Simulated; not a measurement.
The reference is BN in the zinc blende structure (space group F-43m, No. 216).

BN has the cubic space group F-43m (No. 216), the zinc blende structure, Pearson symbol cF8. Conventional cell: a = b = c = 3.6051 Å, α = β = γ = 90.00°. N on 4c sees 4 B at 1.561 Å (tetrahedral). B on 4a has 4 N at 1.561 Å (tetrahedral). (Neighbours: up to the widest gap in distance over summed covalent radii, below 1.35, at either atom.)
(The calculation used a cell of 2 atoms; values per cell refer to that cell.)

Levels (PAW, earlier PAW set): PBEsol (420 eV, no SOC); r2SCAN (500 eV, no SOC).

Its gap is 4.29 eV with PBEsol and 5.00 eV with r2SCAN.

The change: Bi takes the place of N on all its sites; the structure is relaxed again.

With PBEsol the gap becomes 0.43 eV.

If the r2SCAN correction stayed the same, what would the r2SCAN gap be, and what does the r2SCAN run give?

A rigid correction of +0.71 eV gives 1.14 eV. The r2SCAN run gives 0.52 eV, so the correction itself changes by -0.62 eV.

Single points use the geometry relaxed with PBEsol. Spin-orbit coupling, missing from the scalar runs, can matter with Bi. Stability against distortions was not tested. As relaxed here, BiB is a hypothetical phase, not in the database extracts checked.
